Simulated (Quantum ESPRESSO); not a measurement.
**Convergence test for CaCdPt (Pnma, 12 atoms in the cell)**

```
CaCdPt
1.0
    7.15859     0.00000     0.00000
    0.00000     4.25149     0.00000
    0.00000     0.00000     8.43342
Ca Cd Pt
4 4 4
Direct
  0.03487   0.25000   0.32305
  0.96513   0.75000   0.67695
  0.46513   0.75000   0.82305
  0.53487   0.25000   0.17695
  0.14281   0.25000   0.93714
  0.85719   0.75000   0.06286
  0.35719   0.75000   0.43714
  0.64281   0.25000   0.56286
  0.25864   0.25000   0.62849
  0.74136   0.75000   0.37151
  0.24136   0.75000   0.12849
  0.75864   0.25000   0.87151
```

Computed with PBEsol, GBRV 1.5 ultrasoft (PBESOL) pseudopotentials (plane waves; Quantum ESPRESSO).

The starting cell comes from a database of computed structures (which also holds hypothetical and non-ambient phases and stackings), without a prior relaxation at this level. Its lattice was rescaled by a random factor within 2.5 % of one. Spin polarisation is off.

Held fixed: occupations = smearing; smearing = cold; degauss = 0.0073499 Ry; potentials = {Ca: ca_pbesol_v1.uspp.F.UPF, Cd: cd_pbesol_v1.uspp.F.UPF, Pt: pt_pbesol_v1.4.uspp.F.UPF}; K_POINTS = automatic 4 7 3 0 0 0; conv_thr = 1e-11 Ry. Moved along with it: ecutrho.

ΔF is the free energy per atom less that of the last row (40 Ry).

The series runs over ecutwfc = 16 Ry; 20 Ry; 24 Ry; 28 Ry; 32 Ry; 36 Ry; 40 Ry.

Task: From which setting on does the largest force stay within 0.005 eV/Å of the last one?

Result: From ecutwfc = 24 Ry on; the one before it is off by 0.057 eV/Å. The value it settles on is 0.027 eV/Å at this level of theory and with the other settings as held.

Task: From which setting on does the pressure stay within 1 GPa of the last one?

Result: From ecutwfc = 32 Ry on; the one before it is off by 3.3 GPa. The value it settles on is 0.1 GPa at this level of theory and with the other settings as held.

| ecutwfc | ΔF (meV/atom) | pressure (GPa) | largest force (eV/Å) | plane waves | iterations |
|---|---|---|---|---|---|
| 16 Ry | 13033.7 | -391.42 | 0.326 | 1893 | 16 |
| 20 Ry | 2702.8 | -112.59 | 0.084 | 2629 | 16 |
| 24 Ry | 437.4 | -25.17 | 0.030 | 3464 | 15 |
| 28 Ry | 62.8 | -3.14 | 0.029 | 4362 | 15 |
| 32 Ry | 23.0 | 0.05 | 0.028 | 5322 | 15 |
| 36 Ry | 11.0 | -0.02 | 0.027 | 6346 | 15 |
| 40 Ry | 0.00 | 0.13 | 0.027 | 7432 | 15 |
